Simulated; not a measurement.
System: Ru vacancy in SiRu (Pm-3m) (neutral cell). The step: one Ru atom jumps into the vacancy from a nearby Ru site; the atom moves 2.91 Å along (0.00, 0.00, -0.99) of the unit cell; the moving atom starts with neighbours 4 Ru at 2.93, Ru at 2.96; 4 Si at 2.50, 4 Si at 2.57 Å and ends with 4 Ru at 2.93, Ru at 2.96; 4 Si at 2.50, 4 Si at 2.57 Å. A PBE band (plane-wave PAW, a 2×2×2 k-point mesh shifted by half a step, 54 host sites, 32 SCF runs with any check of the saddle's order, static, no finite-size correction) gives a forward barrier of 3.08 eV. The saddle point's order was not checked, and it lies on a symmetry element of the cell, where a band can be held. The host's phase is taken as given; its stability against other phases was not computed. Forms of the defect that were not tried may lie lower.

Single points at the band's start and saddle point can refine it. Rough cost of one point, in units of the band's mean SCF on the same machine:

```json
[
 {"Level": "PBE, a 3×3×3 k-point mesh shifted by half a step", "Cost of one point": "about 3"},
 {"Level": "r2SCAN at 500 eV, a 2×2×2 k-point mesh shifted by half a step", "Cost of one point": "about 3"}
]
```

Problem. Which of these move the barrier by more than 0.1 eV, and how far does each move it?

Solution. PBE, a 3×3×3 k-point mesh shifted by half a step: +0.53 eV; r2SCAN at 500 eV, a 2×2×2 k-point mesh shifted by half a step: +0.23 eV. Each functional is compared with PBE at the same k-points.

The program is an electronic-structure code.
